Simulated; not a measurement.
The complex W vacancy + Ir on the W site in bcc W (the W site; W 2.76 Å away) and its isolated parts, neutral cells.

The numbers are results of PBE, PAW (plane waves to 420 eV), not measurements. Cell and caveats: 54-site cell; 4×4×4 shifted k-points; no spin–orbit coupling; not converged in cell size; the relaxation kept the symmetry of the starting site.

| defect | charge | E_f, elements as references (eV) |
|---|---|---|
| W vacancy | 0 | 3.11 |
| Ir on the W site | 0 | 0.70 |
| W vacancy + Ir on the W site | 0 | 3.29 |

Binding energy, the parts less the complex: 3.11 + 0.70 − (3.29) = 0.52 eV, bound.
